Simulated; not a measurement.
Start of a relaxation of bcc V (1 1 1) on zinc-blende AlAs (1 1 1) (film strained to the substrate, started from cuts of the bulks and a machine-learned relaxation; slabs Al4As4 and V12, which can lie off the formulas), prepared with a machine-learned potential:

```yaml
crystal:
  lattice:
    - [4.05074, 0.00000, 0.07022]
    - [2.02537, 3.50805, -0.00021]
    - [-0.55544, -0.87949, 23.06133]
  atoms:
    - { symbol: Al, position: [0.74014, 0.26438, 0.02391] }
    - { symbol: Al, position: [0.10466, 0.56352, 0.18188] }
    - { symbol: Al, position: [0.39597, 0.99743, 0.32368] }
    - { symbol: Al, position: [0.48559, 0.73026, 0.45297] }
    - { symbol: As, position: [0.06870, 0.61224, 0.07512] }
    - { symbol: As, position: [0.43006, 0.91513, 0.21607] }
    - { symbol: As, position: [0.71663, 0.34754, 0.35918] }
    - { symbol: As, position: [0.13279, 0.44108, 0.50353] }
    - { symbol: V, position: [0.45336, 0.80266, 0.57308] }
    - { symbol: V, position: [0.79522, 0.11858, 0.53807] }
    - { symbol: V, position: [0.77225, 0.16610, 0.65551] }
    - { symbol: V, position: [0.11180, 0.48576, 0.61629] }
    - { symbol: V, position: [0.09518, 0.52484, 0.73539] }
    - { symbol: V, position: [0.43371, 0.84536, 0.69482] }
    - { symbol: V, position: [0.42092, 0.88034, 0.81523] }
    - { symbol: V, position: [0.75796, 0.20235, 0.77539] }
    - { symbol: V, position: [0.74896, 0.23304, 0.89680] }
    - { symbol: V, position: [0.08461, 0.55644, 0.85428] }
    - { symbol: V, position: [0.07791, 0.58329, 0.96953] }
    - { symbol: V, position: [0.41249, 0.90949, 0.93627] }
```

Computed with PBE (plane waves to 420 eV, PAW). No spin–orbit coupling; the runs are not spin-polarised. Its k-point mesh 9×9×1, Fermi–Dirac width 0.05 eV.

Held fixed: cell quantities a, b, gamma; free forces relaxed under 0.04 eV/Å.

Problem. What does it relax into, and how much energy is released?

Solution. The energy falls by 0.608 eV, and the end has space group P1.

```yaml
crystal:
  lattice:
    - [4.05049, 0.00031, 0.08363]
    - [2.02701, 3.50602, -0.08673]
    - [-0.48245, -1.49016, 23.25184]
  atoms:
    - { symbol: Al, position: [0.70914, 0.31543, 0.02223] }
    - { symbol: Al, position: [0.99039, 0.75246, 0.17809] }
    - { symbol: Al, position: [0.27535, 0.18220, 0.32016] }
    - { symbol: Al, position: [0.56148, 0.61010, 0.46052] }
    - { symbol: As, position: [0.02603, 0.68183, 0.07255] }
    - { symbol: As, position: [0.31215, 0.10910, 0.21332] }
    - { symbol: As, position: [0.59709, 0.53890, 0.35539] }
    - { symbol: As, position: [0.21390, 0.30540, 0.50492] }
    - { symbol: V, position: [0.52342, 0.68585, 0.57621] }
    - { symbol: V, position: [0.86891, 0.99526, 0.53987] }
    - { symbol: V, position: [0.82882, 0.07484, 0.65762] }
    - { symbol: V, position: [0.17630, 0.38002, 0.61628] }
    - { symbol: V, position: [0.13555, 0.46102, 0.73548] }
    - { symbol: V, position: [0.48240, 0.76750, 0.69561] }
    - { symbol: V, position: [0.44133, 0.84911, 0.81653] }
    - { symbol: V, position: [0.78791, 0.15603, 0.77734] }
    - { symbol: V, position: [0.74823, 0.23638, 0.89948] }
    - { symbol: V, position: [0.09568, 0.54071, 0.85426] }
    - { symbol: V, position: [0.06088, 0.61212, 0.96687] }
    - { symbol: V, position: [0.40393, 0.92557, 0.93424] }
```
